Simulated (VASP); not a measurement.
**MgO: band gap against strain**

MgO (rock salt, Fm-3m, 8.906 Å³/atom and stress up to 0.23 GPa in the relaxed cell, cube axes along x, y and z) under an equal strain ε along x and y, with z held. LDA in VASP (plane waves, PAW), 600 eV, 12×12×12 Γ-centred mesh, Gaussian smearing 0.05 eV; ions are relaxed, or left where forces stay under 0.02 eV/Å, within the symmetry of each cell. Gaps are the smallest on the run's k-mesh, which can miss an edge that lies off it, without spin-orbit coupling; in all rows the valence edge lies at Γ and the conduction edge at Γ.

Here s stands for strain and Eg for gap.

| strain (%) | gap (eV) |
|---|---|
| 0.00 | 5.138 |
| 0.50 | 5.031 |
| 1.00 | 4.926 |
| 1.50 | 4.822 |
| 3.00 | ? |

Fit Eg of the 4 rows that show it with a straight line. Means: s 0.75000, Eg 4.9793. About the means, the sum of products is -0.26325 and the sum of squares of s is 1.2500; the slope is their ratio. Least squares gives Eg = 5.1372 - 0.21060·s. Residuals (row less fit): 0.0008, -0.0009, -0.0006, 0.0007; standard error 0.0011 (degrees of freedom: 2). Over these rows the gap moves by -21.06 ± 0.10 eV per unit strain.

Q: Estimate the missing Eg (s = 3.00); what did the run itself give?

A: Eg = 5.1372 - 0.21060 × 3.0 = 4.5054 eV. The calculation gives 4.519 eV, 0.0136 eV above the prediction (2.2 % of the range of Eg in the table). The row lies outside the fitted rows, so this is an extrapolation. From the scatter of the fitted rows alone, a prediction at this place has a standard error of 0.0025 eV, so the miss is 5.4 times that.

A polynomial of degree 2 through the 6 other runs of the series gives 4.519 there, so most of the miss is curvature that the fit leaves out. Rows are the converged runs of the series near zero and its far end; series whose fitted rows scatter by over a few per cent of the range, as at a crossing or softening among them, aren't shown in this form, nor equations of state whose B0' disagrees with the runs' pressures. Most that stay on the fit to the last digits aren't either.
